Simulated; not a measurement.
**Alloy series in TiSi2**

Start from TiSi$_{2}$ (space group Fddd, No. 70; a = 4.806 Å, b = 8.265 Å, c = 8.565 Å).

The other end (x = 1) is TiRu$_{2}$ (space group Fddd, No. 70; a hypothetical phase, not in the database extracts checked): 14.66 Å³/atom, gap zero; this end may not be an ambient phase.

Ru replaces a fraction x of Si; each row is one arrangement (x, atoms in the cell, starting space group or random), fully relaxed.

All numbers come from DFT with PBE, PAW potentials and a 420 eV plane-wave cutoff, without spin-orbit coupling.

Notes on the quantities. mixing energy: to 0.01 eV only: unlike meshes or grids; against an end that may be hypothetical.

| variant | density | mixing energy |
|---|---|---|
| base | 4.06 g/cm³ | – |
| x(Ru) = 0.375, 12 atoms, P1 | 6.10 g/cm³ | -0.02 eV/atom |
| x(Ru) = 0.5, 12 atoms, P1 | 6.82 g/cm³ | -0.10 eV/atom |
| x(Ru) = 0.875, 12 atoms, P1 | 8.84 g/cm³ | -0.12 eV/atom |

These are small ordered cells, not random alloys; other orderings at the same x differ. Stability against distortions was not tested. The final runs are not spin-polarised. The zero or small gap of TiRuSi can change with the level of theory.
